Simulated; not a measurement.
```
CELL_PARAMETERS angstrom
      4.19080     0.00000     0.00000
     -2.09540     3.62934     0.00000
      0.00000     0.00000    32.23660
ATOMIC_POSITIONS crystal
  Cd 0.00000 0.00000 0.00189
  S  0.00000 0.00000 0.08114
  Cd 0.33333 0.66667 0.10784
  S  0.33333 0.66667 0.18730
  Cd 0.66667 0.33333 0.21398
  S  0.66667 0.33333 0.29343
  Cd 0.00000 0.00000 0.32015
  S  0.00000 0.00000 0.39969
  Cd 0.33333 0.66667 0.42636
  Se 0.33333 0.66667 0.50918
  Cd 0.66667 0.33333 0.54162
  Se 0.66667 0.33333 0.62425
  Cd 0.00000 0.00000 0.65671
  Se 0.00000 0.00000 0.73934
  Cd 0.33333 0.66667 0.77180
  Se 0.33333 0.66667 0.85442
  Cd 0.66667 0.33333 0.88683
  Se 0.66667 0.33333 0.96942
```

Methods: PBE (plane waves to 420 eV, PAW); r2SCAN (plane waves to 500 eV, PAW); HSE06 (plane waves to 420 eV, PAW). Geometries and values that name no level are of the first. No spin–orbit coupling; PBE gaps are too small against experiment. Its k-point mesh 9×9×1, Fermi–Dirac width 0.01 eV. HSE06 ran on meshes of its own (6×6×2); its edges and gaps are taken over the mesh and over extra points off it, mostly where PBE has its edges.

This cell holds two materials in layers. Name them, and give its gap and band alignment.

A (111) superlattice of 4 double layers of CdS and 5 of CdSe (both in the zinc blende type), in-plane lattice that of CdS; the cell holds Cd9S4Se5 (CdS and CdSe held in this type, which need not be the stable form). Offsets are the edge of CdSe less that of CdS.
| Item | Result |
|---|---|
| strain of bulk CdSe held on this lattice, in plane and along the normal | -4.35 %, then +3.69 % |
| PBE gap of the superlattice over the mesh and listed points off it | 0.44 eV |
| slope of the mean potential energy in CdS | +1.2 MV/cm × e |
| slope of the mean potential energy in CdSe | -0.8 MV/cm × e |
| r2SCAN gap of the superlattice over the mesh and listed points off it | 0.89 eV |
| valence offset, CdSe less CdS (PBE) | +0.64 eV |
| conduction offset, CdSe less CdS (PBE) | -0.01 eV |
| valence offset, CdSe less CdS (HSE06 edges on the PBE line-up) | +0.71 eV |
| conduction offset, CdSe less CdS (HSE06 edges on the PBE line-up) | -0.03 eV |
